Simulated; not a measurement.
A zone-centre phonon calculation of VCu3Se4 (P-43m, 8 atoms in the cell) with the program.

Method: LDA (PW92), default PAW files made with PBE (plane waves).

```xyz
8
Lattice="5.6030 0.0000 0.0000 0.0000 5.6030 0.0000 0.0000 0.0000 5.6030" Properties=species:S:1:pos:R:3 pbc="T T T"
V      0.0000     0.0000     0.0000
Cu     0.0000     2.8015     0.0000
Cu     2.8015     0.0000     0.0000
Cu     0.0000     0.0000     2.8015
Se     1.3634     1.3634     1.3634
Se     1.3634     4.2396     4.2396
Se     4.2396     4.2396     1.3634
Se     4.2396     1.3634     4.2396
```

Reference input (self-consistent single point, DFT, LDA (PW92), plane waves, default PAW files made with PBE): basis.ecutwfc = 420 eV; kpoints.mp_grid.grid = 5 5 5; hamiltonian.xc = lda; hamiltonian.pseudopotentials = {kind: paw} (the program's default PAW files); scf.occupations.method = fixed. This run's input differs from it in these lines:

Input:
```diff
@@ -16,3 +16,3 @@
 basis:
-  ecutwfc: 420.0
+  ecutwfc: 210.0
 kpoints:
@@ -24,6 +24,6 @@
   occupations: { method: fixed }
-output:
-  forces: true
-  eigenvalues: true
-  stress: true
+phonons:
+  method: dfpt
+  dielectric: true
+  rigid_motions: translations
```

Output, abridged:

```
SCF iter   1: F=—  HF=-44026.644048 eV  |F-HF|=—  |Δ(HF+E_count)|=         —  Δρ=9.52e-2  dr2=8.09e0  ethr=1.77e-3  ⟨swp⟩=4.0  Hψ=15041  notcnv=0  defer=567
all-band conjugate gradients solve this SCF's bands
preconditioner: auto → Resta (q_TF=auto, 2.607 Å⁻¹)
SCF iter   2: F=—  HF=-44019.979389 eV  |F-HF|=—  |Δ(HF+E_count)|=    6.66e0  Δρ=9.50e-2  dr2=1.21e1  ethr=1.77e-3  ⟨swp⟩=3.0  Hψ=12286  notcnv=0  defer=614
   [... lines left out ...]
SCF iter  11: F=—  HF=-44018.014087 eV  |F-HF|=—  |Δ(HF+E_count)|=   2.46e-8  Δρ=4.28e-6  dr2=4.41e-8  ethr=6.22e-10  ⟨swp⟩=1.2  Hψ=4602  notcnv=0  defer=566
SCF iter  12: F=—  HF=-44018.014087 eV  |F-HF|=—  |Δ(HF+E_count)|=  1.09e-10  Δρ=2.30e-6  dr2=1.33e-8  ethr=3.29e-11  ⟨swp⟩=2.0  Hψ=6174  notcnv=0  defer=566
SCF iter  13: F=—  HF=-44018.014087 eV  |F-HF|=—  |Δ(HF+E_count)|=  8.44e-10  Δρ=7.96e-7  dr2=1.68e-9  ethr=9.96e-12  ⟨swp⟩=1.0  Hψ=4537  notcnv=0  defer=566
SCF iter  14: F=-44018.014087 eV  HF=-44018.014087 eV  |F-HF|=2.91e-11  |Δ(HF+E_count)|=  1.02e-10  Δρ=1.44e-7  dr2=2.87e-11  ethr=1.00e-12  ⟨swp⟩=10.3  Hψ=25854  notcnv=0
SCF 1 converged in 14 iterations: F = -44018.014087 eV  dr2 = 2.87e-11
DFPT response loops at Γ: preconditioner auto → none (the input reference at scf.mixing.eps_inf says where Resta's filter doesn't serve); β = 0.50 …
── the response to a field inside a basis, on 8×8×8 k-points: an SCF that follows is theirs, and a resumed run solves both again ──
Crystal: 8 atoms, lattice volume = 175.903 Å³
Bands: 68, of which v1, the nominal top of the filled ones, is band 67 counted from 1 (66 counted from 0)
k-points: 20 of 512 (time reversal used)
Initial density: handed on by an earlier stage of this run
Initial wavefunctions: pseudopotential atomic-orbital guess (no wavefunctions were taken with the density)
Eigensolver: Dense (20 Hₖ)
   [... lines left out ...]
Free energy (F): -44018.014087 eV
Fermi energy:    7.307874 eV
   [... lines left out ...]
         76.65      3             0.0000
        123.99      2             1.3763
        127.98      1             0.6489
   [... 9 lines left out ...]
  optical modes at Γ + LO–TO along q̂ = [0.0000, 0.0000, 1.0000]:
      ω (cm⁻¹)  modes    IR ((D/Å)²/amu)
         76.65      3             0.0000
        123.99      2             1.3763
        127.98      1             0.6489
   [... 9 lines left out ...]
```

The run's two self-consistent calculations took 25 iterations in all.  The full log also holds: “WARN: iter 4: σ=0 fill of 67 bands saw a band overlap (occupied 7.4928 eV > unoccupied 7.2503 eV) — on an unconverged iterate often a transient of an (band_overlap_at_count)”.

Summary of the result:
| Item | Value |
|---|---|
| Free energy E − TS (on the zero of these files) | -44018.0141 eV |
| Top of the valence band (on the code's own zero) | 7.31 eV |
| Gap on the k-point mesh | 0.97 eV |
| Zone-centre frequencies (cm⁻¹; negative means imaginary) | 0, 0, 0, 77, 77, 77, 124, 124, 124, 159, 159, 159, 194, 194, 208, 208, 208, 214, 214, 214, 216, 323, 323, 323 |
| ε∞ on the field response's 8×8×8 k-point mesh, which may be far from converged in small-gap cells (xx, yy, zz) | 8.07, 8.07, 8.07 |
| Born charges on the same 8×8×8 mesh (mean of the diagonal, e) | V 0.75, Cu 0.37, Cu 0.37, Cu 0.37, Se -0.46, Se -0.46, Se -0.46, Se -0.46 |

The starting cell comes from a database of computed structures (which also holds hypothetical and non-ambient phases and stackings), without a prior relaxation at this level. Its lattice was rescaled by up to half a per cent. The cutoff is half that of the reference input and too low for these files, so the frequencies, ε∞ and Born charges may be far from converged. The frequencies listed for the zone centre hold no LO-TO term.

Cost on one core of a shared machine: roughly 10 min.
